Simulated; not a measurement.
The parent structure is TiN in the rock salt structure (space group Fm-3m, No. 225; a = 4.248 Å; relaxed with 0.1 eV smearing).

(Cell as relaxed with PBE.)

Levels (PAW): PBE (420 eV, no spin-orbit coupling); r2SCAN (500 eV, no SOC).

Each level relaxes its own structure.

| base | PBE | r2SCAN |
|---|---|---|
| volume per atom | 9.58 Å³ | 9.48 Å³ |
| lattice parameter a | 4.248 Å | 4.233 Å |
| band gap | zero | zero |

One thing is altered: an isotropic linear strain of +1.28 %; the atoms relax in the strained cell.

| quantity | PBE | r2SCAN |
|---|---|---|
| pressure | -9.7 GPa | [?] |
| energy relative to the base (free energy F) | +12 meV/atom | [?] |

Given the PBE results, estimate those of r2SCAN.


- pressure, r2SCAN: -10.4 GPa
- energy relative to the base (free energy F), r2SCAN: +12 meV/atom

PBE's pressure lies 0.7 GPa above r2SCAN's; the two agree on the energy relative to the base. Neither level is exact; r2SCAN is the comparison here, not a measurement.

Stability against distortions was not tested. The final runs are not spin-polarised. An odd electron count without spin: TiN.
